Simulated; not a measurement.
Starting geometry of a relaxation of a model of amorphous C12Sb12S36, as a machine-learned potential (CHGNet) left it. It is a model cell: composition and starting density were chosen by hand, and all elements were melted together.

```yaml
crystal:
  lattice:
    - [11.53707, 0.00000, 0.00000]
    - [0.00000, 11.53707, 0.00000]
    - [0.00000, 0.00000, 11.53707]
  atoms:
    - { symbol: C, position: [0.71548, 0.61510, 0.29672] }
    - { symbol: C, position: [0.60015, 0.49966, 0.77124] }
    - { symbol: C, position: [0.25863, 0.15648, 0.02695] }
    - { symbol: C, position: [0.15995, 0.83131, 0.04013] }
    - { symbol: C, position: [0.90552, 0.25706, 0.86377] }
    - { symbol: C, position: [0.64523, 0.99231, 0.92168] }
    - { symbol: C, position: [0.66765, 0.45055, 0.98814] }
    - { symbol: C, position: [0.74091, 0.38737, 0.91215] }
    - { symbol: C, position: [0.81322, 0.29191, 0.93759] }
    - { symbol: C, position: [0.20096, 0.05325, 0.05691] }
    - { symbol: C, position: [0.65370, 0.20025, 0.45157] }
    - { symbol: C, position: [0.17994, 0.71198, 0.03652] }
    - { symbol: Sb, position: [0.10186, 0.18873, 0.70803] }
    - { symbol: Sb, position: [0.15921, 0.53277, 0.21006] }
    - { symbol: Sb, position: [0.18863, 0.49844, 0.51242] }
    - { symbol: Sb, position: [0.87856, 0.54330, 0.48007] }
    - { symbol: Sb, position: [0.65266, 0.07908, 0.10334] }
    - { symbol: Sb, position: [0.12255, 0.78935, 0.71135] }
    - { symbol: Sb, position: [0.92786, 0.17597, 0.38935] }
    - { symbol: Sb, position: [0.23207, 0.23940, 0.31977] }
    - { symbol: Sb, position: [0.65439, 0.90297, 0.40910] }
    - { symbol: Sb, position: [0.41088, 0.70998, 0.84137] }
    - { symbol: Sb, position: [0.34936, 0.80624, 0.48218] }
    - { symbol: Sb, position: [0.39745, 0.09371, 0.58640] }
    - { symbol: S, position: [0.72487, 0.57759, 0.04433] }
    - { symbol: S, position: [0.32935, 0.43911, 0.35040] }
    - { symbol: S, position: [0.31438, 0.65690, 0.07326] }
    - { symbol: S, position: [0.72481, 0.88546, 0.95877] }
    - { symbol: S, position: [0.47169, 0.86682, 0.30886] }
    - { symbol: S, position: [0.93332, 0.68221, 0.74039] }
    - { symbol: S, position: [0.29353, 0.27819, 0.59447] }
    - { symbol: S, position: [0.92251, 0.11414, 0.82588] }
    - { symbol: S, position: [0.05914, 0.33481, 0.23237] }
    - { symbol: S, position: [0.86183, 0.64083, 0.28163] }
    - { symbol: S, position: [0.01210, 0.35561, 0.82498] }
    - { symbol: S, position: [0.36009, 0.88120, 0.72794] }
    - { symbol: S, position: [0.66126, 0.57844, 0.43056] }
    - { symbol: S, position: [0.48463, 0.41740, 0.81719] }
    - { symbol: S, position: [0.82380, 0.04351, 0.54339] }
    - { symbol: S, position: [0.56281, 0.08856, 0.86586] }
    - { symbol: S, position: [0.24183, 0.99333, 0.46973] }
    - { symbol: S, position: [0.23850, 0.61076, 0.73365] }
    - { symbol: S, position: [0.77730, 0.96112, 0.24446] }
    - { symbol: S, position: [0.80977, 0.23163, 0.07553] }
    - { symbol: S, position: [0.73541, 0.43292, 0.76620] }
    - { symbol: S, position: [0.00047, 0.32154, 0.52958] }
    - { symbol: S, position: [0.16237, 0.68758, 0.41285] }
    - { symbol: S, position: [0.05944, 0.05064, 0.10404] }
    - { symbol: S, position: [0.02018, 0.88422, 0.04409] }
    - { symbol: S, position: [0.34940, 0.21122, 0.13539] }
    - { symbol: S, position: [0.25629, 0.21284, 0.89051] }
    - { symbol: S, position: [0.73677, 0.28692, 0.36294] }
    - { symbol: S, position: [0.70236, 0.16812, 0.59005] }
    - { symbol: S, position: [0.58251, 0.63750, 0.71681] }
    - { symbol: S, position: [0.06682, 0.61438, 0.02097] }
    - { symbol: S, position: [0.52172, 0.15381, 0.39972] }
    - { symbol: S, position: [0.52081, 0.42071, 0.99589] }
    - { symbol: S, position: [0.27887, 0.92485, 0.04515] }
    - { symbol: S, position: [0.90881, 0.74559, 0.57509] }
    - { symbol: S, position: [0.61930, 0.62873, 0.18230] }
```

All values below come from PBE-D3(BJ), scalar-relativistic without spin-orbit coupling (plane waves to 420 eV, PAW). Sampling: one k-point at (1/4, 1/4, 1/4); Fermi-Dirac width 0.05 eV; no spin polarisation. The cell may change its volume and shape.

Cut-offs for bonds: C-C 1.72 Å, C-Sb 2.58 Å, C-S 2.00 Å, Sb-Sb 3.34 Å, Sb-S 2.88 Å, S-S 2.39 Å.

### Question
What does the relaxation do?

### Answer
The energy falls by 161 meV/atom in 47 steps, and the largest force component goes from 1.63 to 0.017 eV/Å. The run converged. The volume changes by -10.7 %, to 1372.0 Å³ (the energy change holds a step of up to some meV/atom where a fresh plane-wave basis is taken at the new cell). Stress components of up to 0.0 GPa stay. Mean coordination at one set of cut-offs (metal atoms count anions alone where O, N, F or Cl are present): C 3.00 to 3.00, Sb 3.00 to 3.58, S 1.94 to 1.97. A later run seeded with moments lost them.

### Question
Which 12 atoms move most, and how (Å, apart from the cell's own change and a common shift)?

### Answer

```csv
atom,dx,dy,dz
Sb24,1.29,0.07,1.31
S48,-0.13,-0.25,-1.51
S57,0.51,-0.50,1.15
S30,0.60,-0.12,-1.15
S36,-0.35,0.99,0.75
S49,-0.35,-0.72,-1.01
S50,0.27,-1.25,0.16
S40,-0.12,1.26,0.23
S46,0.71,-1.00,-0.16
C6,-0.32,1.05,0.58
S59,-0.84,-0.75,-0.48
S54,0.22,1.20,0.14
```
